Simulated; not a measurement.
Consider a (10-10) superlattice of 4 layers of MgTe and 4 of CdTe (both in the wurtzite type), in-plane lattice that of MgTe; the cell holds Mg8Te16Cd8 (MgTe and CdTe held in this type, which need not be the stable form). Offsets are the edge of CdTe less that of MgTe.

Level of theory: PBE (plane waves to 420 eV, PAW). No spin–orbit coupling; with elements this heavy it can move edges by tenths of an eV. Its k-point mesh 5×3×1, Fermi–Dirac width 0.01 eV.

Q: Predict its period, gap and band alignment.

A: 
- period: 32.42 Å
- in-plane lattice vector: 4.609 Å
- strain of bulk CdTe held on this lattice, in plane and along the normal: -1.42 and -2.16 %, then +1.73 %
- PBE gap of the superlattice over the mesh and listed points off it: 1.07 eV
- valence offset, CdTe less MgTe (PBE): +0.61 eV
